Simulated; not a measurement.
All numbers come from r2SCAN+rVV10 (PAW; 500 eV plane waves; scalar-relativistic without spin-orbit coupling).

One of the cells below gave these results:

Band gap: 0.60 eV
Gap character (in this cell's own zone, which can be folded): direct at Γ

Cell A:

```
CELL_PARAMETERS angstrom
      2.07230     1.19644     9.75526
     -2.07230     1.19644     9.75526
      0.00000    -2.39289     9.75526
ATOMIC_POSITIONS crystal
  Se 0.71420 0.71420 0.71420
  Bi 0.10062 0.10062 0.10062
  Se 0.50000 0.50000 0.50000
  Bi 0.89938 0.89938 0.89938
  Se 0.28580 0.28580 0.28580
```

Cell B:

```
CELL_PARAMETERS angstrom
      4.13704     0.00000     0.00000
     -2.06852     3.58278     0.00000
      0.00000     0.00000     9.97335
ATOMIC_POSITIONS crystal
  Se 0.66667 0.33333 0.14995
  Bi 0.33333 0.66667 0.30585
  Se 0.00000 0.00000 0.50000
  Bi 0.66667 0.33333 0.69415
  Se 0.33333 0.66667 0.85005
```

Cell C:

```
CELL_PARAMETERS angstrom
      2.06255     1.19081    10.69686
     -2.06255     1.19081    10.69686
      0.00000    -2.38162    10.69686
ATOMIC_POSITIONS crystal
  Se 0.05744 0.05744 0.05744
  Bi 0.77278 0.77278 0.77278
  Se 0.50000 0.50000 0.50000
  Bi 0.22722 0.22722 0.22722
  Se 0.94256 0.94256 0.94256
```

### Question
Which cell is it?

### Answer
Cell A, Bi$_{2}$Se$_{3}$ (space group R-3m, No. 166). The others: cell B has band gap 0.73 eV and gap character direct at Γ; cell C has band gap 0.93 eV and gap character indirect, k = (1/3, 1/3, -0.444) in the run's primitive reciprocal basis → Γ.

Spin-orbit coupling is missing from the scalar runs, and it is large for Bi. Relaxations keep the symmetry of their start, so a distortion to a lower symmetry or another phase is not found. Labels are those of the standard path for the cell's own space group.
